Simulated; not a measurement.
What ↑↓ start, q = (0, 0, 1/2), 8 atoms does to Al3V

Start from Al3V (space group I4/mmm, No. 139; a = 3.738 Å, c = 8.246 Å; a cell from a computed database, its experimental status unchecked).

Now apply this change: the moments start antiparallel in the pattern ↑↓ in a 8-atom cell (cell doubled with q = (0, 0, 1/2) in the reciprocal basis of the base), and the cell is relaxed again.

The values are results of DFT with PBEsol, PAW potentials and a 420 eV plane-wave cutoff, without spin-orbit coupling, not measurements. Γ-centred 17×17×17 mesh, Fermi–Dirac width 0.05 eV.

```tsv
quantity	base	changed	shift
volume per atom	14.41 Å³	14.41 Å³	0.00 Å³
lattice parameter a	3.738 Å	3.738 Å	0.000 Å
c/a ratio	2.206	2.206	0.000
energy relative to the base (σ→0)	0.00 eV/atom	0.00 eV/atom	0.00 eV/atom
band gap	zero	zero	–
```

Final structure:

```
Al3V
1.0
   -1.86919     1.86919     4.12314
    1.86919    -1.86919     4.12314
    1.86919     1.86919    -4.12314
Al V
3 1
Cartesian
  0.00000   0.00000   4.12314
  0.00000   1.86919   2.06157
  1.86919   0.00000   2.06157
  0.00000   0.00000   0.00000
```

Whether these cells are dynamically stable was not tested. Seeded moments were not kept for ↑↓ start, q = (0, 0, 1/2), 8 atoms and the base. All final runs are without spin polarisation.
